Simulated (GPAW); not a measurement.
Troubleshooting GPAW: a failed run on the (001) slab of TaSi2 (cut from a parent of space group no. 180; 9 atoms in the cell). The aim is a self-consistent single point with DFT PBE, plane waves, GPAW PAW datasets PBE (gpaw-data 1.0.1).

Cell that was meant: a = 4.7800 Å, b = 4.7800 Å, c = 20.3760 Å, α = 90.00°, β = 90.00°, γ = 120.00°.

Part of the input:

```python
                         [1.195119, 3.449736, 12.375995],
                         [2.390000, 2.759872, 8.000005],
                         [-1.195120, 3.449736, 10.188000],
                         [1.194881, 0.689865, 12.375995]])

calc = GPAW(mode=PW(600),
            xc='PBE',
```

Output, abridged:

```
Input parameters:
  convergence: {density: 1e-05,
                energy: 1e-05}
  kpts: [3 3 1]
  maxiter: 150
  mode: {ecut: 600.0,
         name: pw}
  nbands: -13
  occupations: {fixmagmom: False,
                name: fermi-dirac,
                width: 0.1}
  symmetry: {symmorphic: False,
             tolerance: 0.0005}
  xc: PBE

species:
  Ta:
    name: Tantalum
    Z: 73.0
    valence: 13
    core: 60
    charge: 0.0
    file: Ta.PBE.gz

    # Using partial waves for Ta as LCAO basis

  Si:
    name: Silicon
    Z: 14.0
    valence: 4
    core: 10
    charge: 0.0
    file: Si.PBE.gz

    # Using partial waves for Si as LCAO basis

Reference energy: -1319835.389704  # eV

Spin-paired calculation

Convergence criteria:
 Maximum [total energy] change in last 3 cyles: 1e-05 eV / valence electron
 Maximum integral of absolute [dens]ity change: 1e-05 electrons / valence electron
 Maximum integral of absolute [eigenst]ate change: 4e-08 eV^2 / valence electron
 Maximum number of scf [iter]ations: 150

Traceback (most recent call last):
   [... frames left out ...]
ValueError: K-points can only be used with PBCs!
```

**Question.** Read the log: what does the program object to, and what is the fix?

**Answer.** The fault is periodic boundary conditions left out; here the program stops on it instead of giving results. To fix it, switch periodicity on. The program stopped before any SCF iteration.

The sound input it was made from differs as follows (other fixes are possible):
```diff
-                         [1.194881, 0.689865, 12.375995]])
+                         [1.194881, 0.689865, 12.375995]],
+              pbc=True)
```

With that input, the run converged in 32 iterations: free energy E − TS (from the program's reference atoms) -60.4109 eV; Fermi level (on the code's own zero) 1.00 eV; pressure averaged over the cell with its vacuum -1.48 GPa; largest force (vector length) 1.030 eV/Å (DFT PBE, plane waves, GPAW PAW datasets PBE (gpaw-data 1.0.1)).

On the sound input: the starting cell comes from a database of published, mostly measured structures (it also holds non-ambient and calculated ones), without a prior relaxation at this level. The slab is cut from that crystal, and its faces are unrelaxed. Spin-orbit coupling is off. Spin polarisation is off. Forces in this geometry exceed 1 eV/Å. Without a gap this mesh is coarse (it stands for a supercell whose shortest in-plane vector is 14 Å).
